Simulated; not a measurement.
Time series of an NVE run of Li3OBr (antiperovskite; a metastable compound), cell Li81Br27O27, started from the crystal [in the run: it stayed crystalline; density 2.97 g/cm³]. Level of theory: PBE (plane waves, PAW). Free energies are counted from the first row's. On the run's last frame a denser k-mesh moved the forces by 0.003 eV/Å rms, the static pressure by -0.13 GPa and the free energy by -3 meV/atom, which is about how far such values are converged.

```json
[
 {"t (fs)": "0.0", "F − F0 (eV)": "0.000", "E_kin (eV)": "4.935", "P (GPa)": "0.14"},
 {"t (fs)": "99.0", "F − F0 (eV)": "0.181", "E_kin (eV)": "4.756", "P (GPa)": "0.17"},
 {"t (fs)": "198.0", "F − F0 (eV)": "-0.317", "E_kin (eV)": "5.252", "P (GPa)": "0.22"},
 {"t (fs)": "297.0", "F − F0 (eV)": "-0.246", "E_kin (eV)": "5.181", "P (GPa)": "0.07"},
 {"t (fs)": "396.0", "F − F0 (eV)": "-0.219", "E_kin (eV)": "5.155", "P (GPa)": "-0.06"},
 {"t (fs)": "495.0", "F − F0 (eV)": "-0.239", "E_kin (eV)": "5.175", "P (GPa)": "0.03"},
 {"t (fs)": "594.0", "F − F0 (eV)": "-0.407", "E_kin (eV)": "5.342", "P (GPa)": "0.00"},
 {"t (fs)": "693.0", "F − F0 (eV)": "0.006", "E_kin (eV)": "4.929", "P (GPa)": "0.15"},
 {"t (fs)": "792.0", "F − F0 (eV)": "-0.385", "E_kin (eV)": "5.320", "P (GPa)": "0.02"},
 {"t (fs)": "891.0", "F − F0 (eV)": "-0.107", "E_kin (eV)": "5.042", "P (GPa)": "0.12"},
 {"t (fs)": "990.0", "F − F0 (eV)": "-0.268", "E_kin (eV)": "5.203", "P (GPa)": "0.14"},
 {"t (fs)": "1089.0", "F − F0 (eV)": "-0.047", "E_kin (eV)": "4.983", "P (GPa)": "0.04"},
 {"t (fs)": "1188.0", "F − F0 (eV)": "-0.116", "E_kin (eV)": "5.052", "P (GPa)": "0.00"},
 {"t (fs)": "1287.0", "F − F0 (eV)": "-0.130", "E_kin (eV)": "5.065", "P (GPa)": "0.12"},
 {"t (fs)": "1386.0", "F − F0 (eV)": "-0.067", "E_kin (eV)": "5.003", "P (GPa)": "0.10"},
 {"t (fs)": "1485.0", "F − F0 (eV)": "-0.191", "E_kin (eV)": "5.127", "P (GPa)": "0.12"},
 {"t (fs)": "1584.0", "F − F0 (eV)": "0.213", "E_kin (eV)": "4.722", "P (GPa)": "0.14"},
 {"t (fs)": "1683.0", "F − F0 (eV)": "-0.824", "E_kin (eV)": "5.759", "P (GPa)": "0.01"},
 {"t (fs)": "1782.0", "F − F0 (eV)": "0.141", "E_kin (eV)": "4.795", "P (GPa)": "0.23"},
 {"t (fs)": "1881.0", "F − F0 (eV)": "-0.747", "E_kin (eV)": "5.681", "P (GPa)": "0.02"},
 {"t (fs)": "1980.0", "F − F0 (eV)": "-0.349", "E_kin (eV)": "5.283", "P (GPa)": "0.02"},
 {"t (fs)": "2079.0", "F − F0 (eV)": "-0.182", "E_kin (eV)": "5.117", "P (GPa)": "0.15"},
 {"t (fs)": "2178.0", "F − F0 (eV)": "-0.078", "E_kin (eV)": "5.013", "P (GPa)": "0.12"},
 {"t (fs)": "2277.0", "F − F0 (eV)": "-0.121", "E_kin (eV)": "5.056", "P (GPa)": "0.06"},
 {"t (fs)": "2376.0", "F − F0 (eV)": "0.118", "E_kin (eV)": "4.818", "P (GPa)": "0.02"},
 {"t (fs)": "2475.0", "F − F0 (eV)": "0.136", "E_kin (eV)": "4.799", "P (GPa)": "0.06"},
 {"t (fs)": "2574.0", "F − F0 (eV)": "-0.122", "E_kin (eV)": "5.058", "P (GPa)": "0.04"},
 {"t (fs)": "2673.0", "F − F0 (eV)": "-0.424", "E_kin (eV)": "5.358", "P (GPa)": "0.04"},
 {"t (fs)": "2772.0", "F − F0 (eV)": "-0.177", "E_kin (eV)": "5.112", "P (GPa)": "0.14"},
 {"t (fs)": "2871.0", "F − F0 (eV)": "-0.635", "E_kin (eV)": "5.569", "P (GPa)": "-0.15"},
 {"t (fs)": "2970.0", "F − F0 (eV)": "0.141", "E_kin (eV)": "4.794", "P (GPa)": "0.05"},
 {"t (fs)": "3069.0", "F − F0 (eV)": "-0.612", "E_kin (eV)": "5.546", "P (GPa)": "-0.02"},
 {"t (fs)": "3168.0", "F − F0 (eV)": "-0.140", "E_kin (eV)": "5.075", "P (GPa)": "-0.07"},
 {"t (fs)": "3267.0", "F − F0 (eV)": "0.178", "E_kin (eV)": "4.757", "P (GPa)": "0.08"}
]
```

Task: Estimate the mean temperature and pressure of the run and judge its energy conservation.

Result: With 3N − 3 = 402 degrees of freedom, T = 2⟨E_kin⟩/((3N − 3)k_B) = 292 K over all steps; mean pressure 0.07 ± 0.01 GPa; F + E_kin drifts by 0.00 meV/atom per ps, negligible against the kinetic energy of 38 meV/atom.
